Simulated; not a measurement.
This concerns the energy of the reaction as written. Reaction: 4 cell B + 1/2 H2 (gas) → cell A. Negative: the products are lower in energy.

Cell A: a slab of TiC (rock salt, Fm-3m) cut along (100), 41 atoms, square cell of 6.13 Å (37.5 Å²), symmetry P4mm within 0.02 Å, 9.9 Å thick under 16 Å of vacuum, in-plane vectors held at the crystal's; planes from bottom to top: Ti4C4 × 5 | H, its two faces unlike (dipole correction applied); added, foreign or displaced atoms, above the top plane: H bound to 1 C at 1.12 Å; spin state with PBE: no moments, k-point mesh 4×4×1.
```yaml
crystal:
  lattice:
    - [6.12769, 0.00000, 0.00000]
    - [0.00000, 6.12769, 0.00000]
    - [0.00000, 0.00000, 25.73659]
  atoms:
    - { symbol: Ti, position: [0.00004, 0.00004, 0.31404] }
    - { symbol: Ti, position: [0.00004, 0.49996, 0.31404] }
    - { symbol: C, position: [0.25000, 0.25000, 0.30948] }
    - { symbol: C, position: [0.25000, 0.75000, 0.30953] }
    - { symbol: Ti, position: [0.49996, 0.00004, 0.31404] }
    - { symbol: Ti, position: [0.49996, 0.49996, 0.31404] }
    - { symbol: C, position: [0.75000, 0.25000, 0.30953] }
    - { symbol: C, position: [0.75000, 0.75000, 0.30939] }
    - { symbol: C, position: [0.99998, 0.99998, 0.39486] }
    - { symbol: Ti, position: [0.25000, 0.25000, 0.39579] }
    - { symbol: C, position: [0.99998, 0.50002, 0.39486] }
    - { symbol: Ti, position: [0.25000, 0.75000, 0.39572] }
    - { symbol: C, position: [0.50002, 0.99998, 0.39486] }
    - { symbol: Ti, position: [0.75000, 0.25000, 0.39572] }
    - { symbol: C, position: [0.50002, 0.50002, 0.39486] }
    - { symbol: Ti, position: [0.75000, 0.75000, 0.39566] }
    - { symbol: Ti, position: [0.00029, 0.00029, 0.47898] }
    - { symbol: Ti, position: [0.00029, 0.49971, 0.47898] }
    - { symbol: C, position: [0.25000, 0.25000, 0.47947] }
    - { symbol: C, position: [0.25000, 0.75000, 0.47905] }
    - { symbol: Ti, position: [0.49971, 0.00029, 0.47898] }
    - { symbol: Ti, position: [0.49971, 0.49971, 0.47898] }
    - { symbol: C, position: [0.75000, 0.25000, 0.47905] }
    - { symbol: C, position: [0.75000, 0.75000, 0.47920] }
    - { symbol: C, position: [0.00033, 0.00033, 0.56383] }
    - { symbol: Ti, position: [0.25000, 0.25000, 0.56248] }
    - { symbol: C, position: [0.00033, 0.49967, 0.56383] }
    - { symbol: Ti, position: [0.25000, 0.75000, 0.56218] }
    - { symbol: C, position: [0.49967, 0.00033, 0.56383] }
    - { symbol: Ti, position: [0.75000, 0.25000, 0.56218] }
    - { symbol: C, position: [0.49967, 0.49967, 0.56383] }
    - { symbol: Ti, position: [0.75000, 0.75000, 0.56136] }
    - { symbol: Ti, position: [0.99603, 0.99603, 0.64355] }
    - { symbol: Ti, position: [0.99603, 0.50397, 0.64355] }
    - { symbol: C, position: [0.25000, 0.25000, 0.65069] }
    - { symbol: C, position: [0.25000, 0.75000, 0.64833] }
    - { symbol: Ti, position: [0.50397, 0.99603, 0.64355] }
    - { symbol: Ti, position: [0.50397, 0.50397, 0.64355] }
    - { symbol: C, position: [0.75000, 0.25000, 0.64833] }
    - { symbol: C, position: [0.75000, 0.75000, 0.64851] }
    - { symbol: H, position: [0.25000, 0.25000, 0.69440] }
```

Cell B: a slab of TiC (rock salt, Fm-3m) cut along (100), 10 atoms, square cell of 3.06 Å (9.4 Å²), symmetry P4/mmm within 0.02 Å, 8.7 Å thick under 16 Å of vacuum, in-plane vectors held at the crystal's; planes from bottom to top: TiC × 5; all atoms within 0.5 Å of the crystal's sites, in a cell too small to show a reconstruction; spin state with PBE: run without spin, k-point mesh 10×10×1.
```xyz
10
Lattice="3.0638 0.0000 0.0000 0.0000 3.0638 0.0000 0.0000 0.0000 24.6659" Properties=species:S:1:pos:R:3 pbc="T T T"
Ti     0.0000     0.0000     8.0765
C      1.5319     1.5319     7.9622
C      0.0000     0.0000    10.1571
Ti     1.5319     1.5319    10.1853
Ti     0.0000     0.0000    12.3329
C      1.5319     1.5319    12.3329
C      0.0000     0.0000    14.5088
Ti     1.5319     1.5319    14.4806
Ti     0.0000     0.0000    16.5894
C      1.5319     1.5319    16.7036
```

Reference: an isolated H2 molecule (singlet) in a box of 11 × 11 × 13 Å.

All numbers come from an electronic-structure code, plane waves with PAW, the program's default PAW set, cutoff 420 eV, 500 eV for r2SCAN. The structures are at rest with PBE, within the held lattices; other levels are single points on them. Neutral cells; Fermi-Dirac smearing of at most 0.05 eV in the solids, energies taken to zero width. The lattices are those relaxed with PBE, so at other levels the solids can be strained, which adds to the spread. Larger cells are relaxed from a start prepared with the learned potential CHGNet, on a coarser mesh till forces fall under 0.03 eV/Å, which some starts already meet. A dispersion term (D3(BJ), or D4 for r2SCAN) was computed beside these levels and is taken off wherever the name lacks it. No zero-point or thermal terms. No structure search was made; lower ones may exist. No correction for cell size. The cells' k-point meshes differ in density, so the last digit is unsettled. Cell A has symmetry P4mm within 0.02 Å and got no random move, so less symmetric positions, which may lie lower, weren't tried.

Levels: PBE, LDA, PBEsol, RPBE, r2SCAN, r2SCAN+D4.

Question: Do the levels agree on the sign?

Answer: downhill: PBE (-0.52), LDA (-0.92), PBEsol (-0.71), RPBE (-0.35), r2SCAN (-0.57), r2SCAN+D4 (-0.60) (values in eV; within 0.10 eV of zero counts as too close to call). The levels shown span 0.57 eV, from LDA (-0.92) to RPBE (-0.35).
